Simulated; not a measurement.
Base system: MgS in the rock salt structure (space group Fm-3m, No. 225; a = 5.2296 Å). Axes: x, y, z lie along the cube axes.

Calculations: DFT with PBE, PAW potentials and a 420 eV plane-wave cutoff, spin-orbit coupling left out, earlier PAW set.

A first run, uniaxial strain ε_zz = +1.04 %, gives secant values C11 ≈ 130 GPa and C12 ≈ 41 GPa from its stress. A second run applies isotropic strain +2.22 %.

### Question
What does linear elasticity predict for the bulk modulus −ΔP/(ΔV/V₀) in the second run, and what does the run give?

### Answer
Linear elasticity: (C11 + 2 C12)/3 = 71 GPa. The run gives 63 GPa; any difference comes from nonlinear terms at these strains and numerical noise.

No phonon test of stability was made.
